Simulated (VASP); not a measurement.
# MgO: energy against the displacement of an atom

MgO (rock salt, Fm-3m, 8.906 Å³/atom and stress up to 0.23 GPa in the relaxed cell, cube axes along x, y and z) under a displacement u of the O atom at (2.073, 2.073, 2.073) Å, one of 2 in the cell, and of all its periodic images, along (0, 0, 1). LDA in VASP (plane waves, PAW), 600 eV, 12×12×12 Γ-centred mesh, Gaussian smearing 0.05 eV; the cell and the other atoms are held.

Here q stands for square of the displacement and y for E less E0.

```csv
square of the displacement (Å²),E less E0 (meV/cell)
0.0000,0.0
0.0004,1.3
0.0016,5.1
0.0049,15.9
0.0324,?
```

Question: Fit y against q with a straight line, and predict the withheld value at q = 0.0324.

Answer: Means: q 0.0017250, y 5.58. About the means, the sum of products is 0.048122 and the sum of squares of q is 1.4827e-5; the slope is their ratio. Least squares gives y = -0.02 + 3245·q. Residuals (row less fit): 0.02, 0.02, -0.07, 0.02; standard error 0.06 (degrees of freedom: 2). By symmetry the energy is the same for u and −u. Twice the slope is the force constant of this zone-centre displacement, 6.49 ± 0.03 eV/Å² over the fitted range; anharmonic stiffening puts this slightly above the harmonic limit. At the withheld row, y = -0.02 + 3245 × 0.0324 = 105.12 meV/cell. The calculation gives 115.5 meV/cell, 10.38 meV/cell above the prediction (9.0 % of the range of y in the table). The row lies outside the fitted rows, so this is an extrapolation. The scatter of the fitted rows lies at the last printed digit.

A polynomial of degree 2 through the 6 other runs of the series gives 115.4 there, so most of the miss is curvature that the fit leaves out. Rows are the converged runs of the series near zero and its far end, less any whose ions stayed unrelaxed beside relaxed ones; series whose fitted rows scatter by over a few per cent of the range, as at a crossing or softening among them, aren't shown in this form. Most that stay on the fit to the last digits aren't either.
